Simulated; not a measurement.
SnTe, response to strain

Consider SnTe in the rock salt structure (space group Fm-3m, No. 225).

```
CELL_PARAMETERS angstrom
      0.00000     3.18559     3.18559
      3.18559     0.00000     3.18559
      3.18559     3.18559     0.00000
ATOMIC_POSITIONS crystal
  Te 0.00000 0.00000 0.00000
  Sn 0.50000 0.50000 0.50000
```

Cartesian axes are those of the cell as printed.

Strains are applied to the cell and any free atomic positions relax.

Level of theory: DFT with r2SCAN, PAW potentials and a 500 eV plane-wave cutoff, without spin-orbit coupling, earlier PAW set.

Computed cases, in order: uniaxial strain ε_yy = −2.32 %; uniaxial strain ε_yy = −0.85 %; uniaxial strain ε_yy = −0.13 %; the unstrained base.

**Question.** Between which two neighbouring cases does the band gap open or close?

**Answer.** Between uniaxial strain ε_yy = −2.32 % (zero) and uniaxial strain ε_yy = −0.85 % (0.10 eV). The whole series: uniaxial strain ε_yy = −2.32 %: zero; uniaxial strain ε_yy = −0.85 %: 0.10 eV; uniaxial strain ε_yy = −0.13 %: 0.13 eV; the unstrained base: 0.13 eV.

Spin-orbit coupling, missing from the scalar runs, can matter with Te. Whether these cells are dynamically stable was not tested. All final runs are without spin polarisation. A zero or small gap of SnTe can be the functional's error rather than a property of the material.
